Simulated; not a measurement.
The parent structure is InP in the zinc blende structure (space group F-43m, No. 216; a = 5.878 Å).

Structures relaxed with plane-wave PAW DFT at the PBEsol level (unnamed code 420 eV), scalar-relativistic without spin-orbit coupling.

Base:

Simulated powder pattern, Mo Kα, λ = 0.71073 Å (kinematic, ideal powder, no thermal factors, no anomalous dispersion; the 14 strongest lines at most, above 2 %, up to 2θ = 40°):

```csv
2θ (°),I/Imax (%),hkl
12.02,100,(111)
13.89,26,(200)
19.69,61,(220)
23.13,52,(311)
24.18,8.0,(222)
27.99,11,(400)
30.56,22,(331)
31.37,10,(420)
34.45,22,(422)
36.62,16,(333)
40.00,6.7,(440)
```

Now apply this change: Ga replaces 33.3 % of the In, ordered in a cell of 6 atoms (starting symmetry I-4m2) and fully relaxed.

Starting cell:

```
CELL_PARAMETERS angstrom
      0.00000    -2.86952    -2.86952
      0.00000    -2.86952     2.86952
     -8.60856     2.86952     0.00000
ATOMIC_POSITIONS crystal
  P  0.25000 0.75000 0.50000
  P  0.58333 0.08333 0.16667
  P  0.91667 0.41667 0.83333
  Ga 0.00000 0.00000 0.00000
  In 0.33333 0.33333 0.66667
  In 0.66667 0.66667 0.33333
```

How do the reflections move or split?


Simulated powder pattern, Mo Kα, λ = 0.71073 Å (kinematic, ideal powder, no thermal factors, no anomalous dispersion; the 14 strongest lines at most, above 2 %, up to 2θ = 40°):

```csv
2θ (°),I/Imax (%),hkl
12.33,100,(103)
14.17,7.9,(006)
14.28,15,(110)
20.17,41,(116)
20.25,21,(200)
23.64,17,(109)
23.78,34,(213)
24.80,7.1,(206)
28.79,7.3,(220)
31.32,14,(219)
31.42,7.1,(303)
35.26,6.6,(2 0 12)
35.41,14,(316)
37.67,7.7,(323)
```

The indices refer to each structure's own conventional cell; one index is shown for lines that coincide. The space group is now I-4m2 (No. 119).

These are small ordered cells, not random alloys; other orderings at the same x differ. No phonon test of stability was made.
